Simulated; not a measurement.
The reference is InAs in the zinc blende structure (space group F-43m, No. 216; a = 6.1863 Å). Axes: x, y, z lie along the cube axes.

Method: PBE (PAW; 420 eV plane waves; no spin-orbit coupling).

For the base:

- Pressure: 0.0 GPa
- Volume per atom: 29.59 Å³

One thing is altered: biaxial strain −2.08 %, plane normal [111], relaxed out of plane (Cartesian); in-plane vectors clamped, the third vector and the atoms free.

Task: What happens to the energy relative to the base, pressure and volume per atom?

Result: The energy increases by 8.7 meV/atom; the pressure (mean of the normal stresses, compression positive) goes from zero to 1.6 GPa; the volume per atom decreases by 0.87 Å³ (29.59 Å³ → 28.72 Å³).

The mesh was chosen for an insulator and is coarse for the gapless case. Stability against distortions was not tested. The final runs are not spin-polarised.
